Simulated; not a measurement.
# TiC with two functionals, biaxial strain +1.16 %, plane normal [111], relaxed out of plane

The reference is TiC in the rock salt structure (space group Fm-3m, No. 225; a = 4.3330 Å; relaxed with 0.1 eV smearing). Axes: x, y, z lie along the cube axes.

(Cell as relaxed with PBE.)

Levels (PAW): PBE (420 eV, no spin-orbit coupling); r2SCAN (500 eV, no SOC).

Each level relaxes its own structure.

| base | PBE | r2SCAN |
|---|---|---|
| volume per atom | 10.17 Å³ | 10.13 Å³ |
| lattice parameter a | 433.3 pm | 432.8 pm |
| band gap | zero | zero |

Now apply this change: biaxial strain +1.16 %, plane normal [111], relaxed out of plane (Cartesian); in-plane vectors clamped, the third vector and the atoms free.

```csv
quantity,PBE,r2SCAN
out-of-plane strain,-0.67 %,-0.61 %
energy relative to the base (free energy F),+4.4 meV/atom,+4.8 meV/atom
mean in-plane stress (compression positive),-5.9 GPa,-6.4 GPa
```

PBE's out-of-plane strain lies 0.053 % below r2SCAN's; PBE's energy relative to the base lies 0.3 meV/atom below r2SCAN's; PBE's in-plane stress lies 0.5 GPa above r2SCAN's. Neither level is exact; r2SCAN is the comparison here, not a measurement.

Whether these cells are dynamically stable was not tested. All final runs are without spin polarisation.
